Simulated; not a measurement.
## Effect of isotropic strain +3.81 % on YCu

Base system: YCu (space group Pnma, No. 62; a = 7.067 Å, b = 4.412 Å, c = 5.317 Å; a cell from a computed database, its experimental status unchecked).

The change: an isotropic linear strain of +3.81 %, atoms relaxed at fixed cell.

Calculations: PBEsol (PAW, scalar-relativistic without spin-orbit coupling). Settings: 7×11×9 k-points, 0.05 eV Fermi–Dirac smearing.

* **Volume per atom**: 23.18 Å³ (base 20.72 Å³)
* **Shortest interatomic distance**: 2.678 Å (base 2.606 Å)
* **Energy relative to the base (free energy F)**: +57 meV/atom
* **Pressure (mean of the normal stresses, compression positive)**: -6.7 GPa (base 0.0 GPa)
* **Band gap**: zero (base zero)
* **Largest internal atomic displacement**: 0.030 Å

Final structure:

```xyz
8
Lattice="7.3358 0.0000 0.0000 0.0000 4.5799 0.0000 0.0000 0.0000 5.5192" Properties=species:S:1:pos:R:3 pbc="T T T"
Y      1.3434     3.4349     4.7569
Y      5.9924     1.1450     0.7623
Y      2.3245     1.1450     1.9973
Y      5.0113     3.4349     3.5219
Cu     0.2218     3.4349     2.1022
Cu     7.1140     1.1450     3.4170
Cu     3.4461     1.1450     4.8618
Cu     3.8896     3.4349     0.6574
```

Cost of the whole job for the changed cell (relaxation, final SCF and bands): about 5 core-minutes (a rough figure).

Stability against distortions was not tested. All final runs are without spin polarisation. The density of states at the Fermi level is modest (0.77 states/eV per atom, base 0.65), so magnetism isn't expected.
